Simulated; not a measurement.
Given:

End structure of Ta on a Co site (middle of the slab) in a 3x3 cell of the 1x1 (0001) surface of hcp Co, ferromagnetic:

```
CELL_PARAMETERS angstrom
      7.47875     0.00000     0.00000
     -3.73938     6.47679     0.00000
      0.00000     0.00000    25.50000
ATOMIC_POSITIONS crystal
  Co 0.22222 0.11111 0.38286
  Co 0.22222 0.44444 0.38286
  Co 0.22222 0.77778 0.38286
  Co 0.55556 0.11111 0.38286
  Co 0.55556 0.44444 0.38286
  Co 0.55556 0.77778 0.38286
  Co 0.88889 0.11111 0.38286
  Co 0.88889 0.44444 0.38286
  Co 0.88889 0.77778 0.38286
  Ta 0.11111 0.22222 0.46266
  Co 0.11134 0.56227 0.46036
  Co 0.11134 0.88240 0.46036
  Co 0.45093 0.22199 0.46036
  Co 0.45093 0.56227 0.46036
  Co 0.44444 0.88889 0.46030
  Co 0.77106 0.22199 0.46036
  Co 0.77778 0.55556 0.46013
  Co 0.77106 0.88240 0.46036
  Co 0.22532 0.10801 0.54479
  Co 0.22532 0.45064 0.54479
  Co 0.22231 0.77782 0.54247
  Co 0.55551 0.11102 0.54247
  Co 0.55324 0.44329 0.54164
  Co 0.55551 0.77782 0.54247
  Co 0.88270 0.10801 0.54479
  Co 0.89004 0.44329 0.54164
  Co 0.89004 0.78009 0.54164
  Co 0.11111 0.22222 0.61989
  Co 0.11000 0.55619 0.61986
  Co 0.11000 0.88714 0.61986
  Co 0.44619 0.22333 0.61986
  Co 0.44619 0.55619 0.61986
  Co 0.44444 0.88889 0.61938
  Co 0.77714 0.22333 0.61986
  Co 0.77778 0.55556 0.61783
  Co 0.77714 0.88714 0.61986
```

Slab: 36 atoms, 6.0 Å thick at the start (thin: gaps and levels are the slab's own); k 5x5x1, smearing 0.1 eV, dipole-corrected; 9 atoms held, the rest relaxed; symmetry of the start imposed; spin-polarised, no spin-orbit, no U.

**Question.** What work function of the top face does PBE give?

**Answer.** 4.97 eV

**Question.** How does the substitution change the work function of the top face, against the clean slab (PBE)?

**Answer.** Hardly at all: the computed change, 0.002 eV, is too small to tell from zero.

**Question.** What change of the step from the bottom to the top vacuum level, against the clean slab does PBE give?

**Answer.** 0.026 eV

**Question.** Predict the energy of putting one Ta in place of a Co in the clean slab, with ferromagnetic hcp Co and bcc Ta as reservoirs, from PBE.

**Answer.** 5.5 kJ/mol
